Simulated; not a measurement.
Base system: SrTiO3 in the cubic perovskite structure (space group Pm-3m, No. 221; a = 3.907 Å).

All numbers come from r2SCAN (PAW, no SOC).

One change was made to it. Results:

```csv
quantity,base,after
band gap,2.26 eV,2.17 eV
lattice parameter a,3.907 Å,3.994 Å
```

Problem. What was done to the base?
A) O → Te
B) Sr → Na
C) Sr → Ba

Solution. C, Sr → Ba. For comparison, the band gap in the other runs: O → Te gives zero; Sr → Na gives zero.

Stability against distortions was not tested. As relaxed here, SrTiTe3 is a hypothetical phase, not in the database extracts checked. For NaTiO3 in this form, whether it has been made was not checked. No Hubbard U is applied, and correlation can decide whether such a compound is a metal. All final runs are without spin polarisation. An odd electron count without spin: NaTiO3. Many cubic perovskites are stable only at high temperature; tilts and polar distortions were not tested. This is not the structure that BaTiO3 has at room temperature and ambient pressure. A zero or small gap of SrTiTe3 can be the functional's error rather than a property of the material.
